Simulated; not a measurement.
Zinc-blende CaO (model structure): properties by level of theory

```csv
level (code),lattice parameter a (Å),enthalpy of formation (eV/atom)
PBE-D3(BJ),5.199,-2.857
rVV10,5.240,-2.978
r²SCAN,5.212,-2.969
HSE06,5.215,-2.788
```

Caveats: hybrids on metals are sensitive to the k mesh and can open a false gap (HSE06). The program's density-functional and Hartree–Fock values are scalar-relativistic unless marked +SOC, with PAW data made under PBE.

Computed values are for the static lattice.

A model structure was made by putting elements into a prototype or built by hand; it is no filed structure, need not be a known phase, and can be a saddle point held by its symmetry.

The program is a quantum-chemistry and plane-wave code.
